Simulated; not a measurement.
A constructed model of the (111)B surface of zinc-blende InSb, Sb-terminated, 2x2 Mg adatom at T4 (bottom of the slab: 3 H on 4 bottom sites)

Computed with PBE (plane waves to 420 eV, PAW).

Model: 36-atom slab, 16.2 Å thick at the start with caps and adatoms, 3x3x1 mesh, Fermi-Dirac 0.025 eV, dipole correction, 8 atoms held, the rest relaxed; start symmetry kept, larger cells not searched; spin-polarised, no spin-orbit, no U. The slab shows no gap over 0.04 eV on its mesh. The starting moment vanished. It is one candidate, not shown to be the stable structure of the face.

```
Property                                             Result
-----------------------------  ----------------------------
work function of the top face                       4.47 eV
energy released by relaxation                       1.27 eV
cost                           very roughly 60 core-minutes
```
